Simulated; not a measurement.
Take CoSi$_{2}$ (space group Fm-3m, No. 225; a = 5.361 Å; not spin-polarised; relaxed with 0.1 eV smearing) as the base. Axes: x, y, z lie along the cube axes.

Computed with PBE (plane waves to 420 eV, PAW, no SOC).

Modification: a pure shear with ε_xy = ε_yx = -0.0176, atoms relaxed at fixed cell.

Problem. Predict the stress tensor and what it implies for the stiffness.

Solution. Stress of the strained cell less that of the base (GPa, compression positive):
```
   -0.1     3.1     0.0
    3.1    -0.1     0.0
    0.0     0.0     0.4
```

Then −Δσ/γ with γ = 2ε = -0.0352 gives secant stiffness values (nonlinear terms included at this strain): C66 ≈ 87 GPa.

As a check, the harmonic strain energy −½ V₀ Δσ:ε is 4.3 meV/atom; the computed energy rise is 4.4 meV/atom.

Stability against distortions was not tested. The final runs are not spin-polarised.

The program is a quantum-chemistry and plane-wave code.
